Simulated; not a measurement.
**SiS2, response to strain**

The parent structure is SiS2 (space group Ibam, No. 72; a = 6.019 Å, b = 9.396 Å, c = 5.545 Å; made of chains). Axes: x, y, z lie along a, b, c of the conventional cell.

Strains are applied to the cell and any free atomic positions relax.

Method: Kohn–Sham DFT with the PBEsol functional, run with PAW and 420 eV plane waves, scalar-relativistic without spin-orbit coupling.

Notes on the quantities. pressure: mean of the normal stresses, compression positive; energy relative to the base: free energy F.

```csv
case,pressure,energy relative to the base,shortest interatomic distance
base,0.0 kbar,0 meV/atom,2.139 Å
isotropic strain −2.34 %,12.3 kbar,+6.6 meV/atom,2.130 Å
isotropic strain +1.51 %,-6.5 kbar,+2.5 meV/atom,2.145 Å
uniaxial strain ε_yy = +0.32 %,-0.1 kbar,0.0 meV/atom,2.139 Å
```

No phonon test of stability was made. No dispersion term is included in the PBEsol runs.
